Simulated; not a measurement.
Take AlN in the wurtzite structure (space group P6_3mc, No. 186; a = 3.130 Å, c = 5.018 Å) as the base. Axes: x lies along a and z along c of the hexagonal cell.

Calculations: PBE (PAW, scalar-relativistic without spin-orbit coupling).

Strains are applied to the cell and any free atomic positions relax.

One change was made to it. Results:

```tsv
quantity	base	after
energy relative to the base (free energy F)	0 meV/atom	+0.2 meV/atom
valence-band top at Γ (three highest levels, from the VBM)	0.00, -0.20, -0.20 eV	0.00, -0.20, -0.21 eV
```

### Question
What was done to the base?
A. tensor shear ε_xz = +1.00 %
B. tensor shear ε_xz = +0.33 %
C. tensor shear ε_xz = +2.00 %
D. tensor shear ε_xz = +1.33 %

### Answer
B, tensor shear ε_xz = +0.33 %. For comparison, the energy relative to the base in the other runs: tensor shear ε_xz = +2.00 % gives +5.9 meV/atom; tensor shear ε_xz = +1.00 % gives +1.5 meV/atom; tensor shear ε_xz = +1.33 % gives +2.6 meV/atom.

The levels and masses belong to the bands next to the band gap. Whether these cells are dynamically stable was not tested.
